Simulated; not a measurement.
This input is the reference run, HfO2 (space group P4_2/nmc, No. 137), at DFT with r2SCAN, PAW potentials and a 500 eV plane-wave cutoff, scalar-relativistic without spin-orbit coupling:

Input:
```yaml
crystal:
  lattice:
    - [3.5767734352, 0, 0]
    - [0, 3.5767734352, 0]
    - [0, 0, 5.2026804854]
  atoms:
    - { symbol: Hf, position: [0, 0, 0] }
    - { symbol: Hf, position: [0.5, 0.5, 0.5] }
    - { symbol: O, position: [0, 0.5, 0.1961565029] }
    - { symbol: O, position: [0, 0.5, 0.6961565029] }
    - { symbol: O, position: [0.5, 0, 0.3038434971] }
    - { symbol: O, position: [0.5, 0, 0.8038434971] }
basis: { ecutwfc: 500, ecutrho_ratio: 4, xc_grid: 4, fft_grid_basis: typed }
kpoints: { mp_grid: { grid: [9, 9, 7] } }
hamiltonian:
  xc: r2scan
  dispersion: none
  pseudopotentials: { kind: paw }
scf: { occupations: { method: fermi_dirac, width: 0.05 }, convergence: { dr2_threshold: 0.0000000006 } }
output: { forces: true, stress: true }
checkpoint: { write: state.ck, write_every: 1000 }
```

### Question
Write the input for this change: every Hf is replaced by Zn; the structure is relaxed again.

### Answer
Input:
```yaml
crystal:
  lattice:
    - [3.3092772869, 0, 0]
    - [0, 3.3092772869, 0]
    - [0, 0, 4.8135876295]
  atoms:
    - { symbol: Zn, position: [0, 0, 0] }
    - { symbol: Zn, position: [0.5, 0.5, 0.5] }
    - { symbol: O, position: [0, 0.5, 0.1961565029] }
    - { symbol: O, position: [0, 0.5, 0.6961565029] }
    - { symbol: O, position: [0.5, 0, 0.3038434971] }
    - { symbol: O, position: [0.5, 0, 0.8038434971] }
basis: { ecutwfc: 500, ecutrho_ratio: 4, xc_grid: 4, fft_grid_basis: typed }
kpoints: { mp_grid: { grid: [10, 10, 7] } }
hamiltonian:
  xc: r2scan
  dispersion: none
  pseudopotentials: { kind: paw }
scf: { occupations: { method: fermi_dirac, width: 0.05 } }
relax: { f_tol: 0.005, max_steps: 80, cell: { stress_tol: 0.01 } }
output: { forces: true, stress: true }
```
This is the input that was run first; later rounds refined it; other choices of cell and start are equally valid.

Swap products start from the parent's structure and symmetry; they can be hypothetical, and stability was not tested.
